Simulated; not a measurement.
Start of a relaxation of (ZnSe)4/(HgS)5 zinc blende (111) superlattice on ZnSe (HgS held in this type, which need not be the stable form):

```
CELL_PARAMETERS angstrom
      4.05376     0.00000     0.00000
     -2.02688     3.51066     0.00000
      0.00000     0.00000    31.11107
ATOMIC_POSITIONS crystal
  Zn 0.00000 0.00000 0.00000
  Se 0.00000 0.00000 0.07979
  Zn 0.33333 0.66667 0.10638
  Se 0.33333 0.66667 0.18617
  Zn 0.66667 0.33333 0.21277
  Se 0.66667 0.33333 0.29256
  Zn 0.00000 0.00000 0.31915
  Se 0.00000 0.00000 0.39894
  Hg 0.33333 0.66667 0.42660
  S  0.33333 0.66667 0.51277
  Hg 0.66667 0.33333 0.54150
  S  0.66667 0.33333 0.62766
  Hg 0.00000 0.00000 0.65639
  S  0.00000 0.00000 0.74256
  Hg 0.33333 0.66667 0.77128
  S  0.33333 0.66667 0.85745
  Hg 0.66667 0.33333 0.88617
  S  0.66667 0.33333 0.97234
```

Level of theory: PBE (plane waves to 420 eV, PAW). No spin–orbit coupling. Its k-point mesh 9×9×1, Fermi–Dirac width 0.01 eV.

Held fixed: cell quantities a, b, angles; free forces relaxed under 0.02 eV/Å.

### Question
What does it relax into, and how much energy is released?

### Answer
The energy falls by 0.466 eV, and the end has space group P3m1, which the start had and the run cannot lower.

```
CELL_PARAMETERS angstrom
      4.05376     0.00000     0.00000
     -2.02688     3.51066     0.00000
      0.00000     0.00000    31.22975
ATOMIC_POSITIONS crystal
  Zn 0.00000 0.00000 0.99632
  Se 0.00000 0.00000 0.07572
  Zn 0.33333 0.66667 0.10248
  Se 0.33333 0.66667 0.18163
  Zn 0.66667 0.33333 0.20845
  Se 0.66667 0.33333 0.28766
  Zn 0.00000 0.00000 0.31434
  Se 0.00000 0.00000 0.39326
  Hg 0.33333 0.66667 0.43295
  S  0.33333 0.66667 0.51365
  Hg 0.66667 0.33333 0.54726
  S  0.66667 0.33333 0.62868
  Hg 0.00000 0.00000 0.66218
  S  0.00000 0.00000 0.74369
  Hg 0.33333 0.66667 0.77706
  S  0.33333 0.66667 0.85867
  Hg 0.66667 0.33333 0.89213
  S  0.66667 0.33333 0.97437
```
